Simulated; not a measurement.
## Energy of TiSi2 (space group No. 191) less that of TiSi2 (space group No. 70), by level of theory

The No. 191 cell is a hypothetical one of AlB2 type; No. 70 is the C54 structure. No measured value is used here.

```csv
level (code),value (meV/atom)
PBE,314
PBEsol,___
PBE-D3(BJ),311
```

Q: Complete the blanks.

A: 
- PBEsol, value (meV/atom): 318

Each level is taken at its own relaxed cell. The program's density-functional and Hartree–Fock values are scalar-relativistic unless marked +SOC, with PAW data made under PBE.
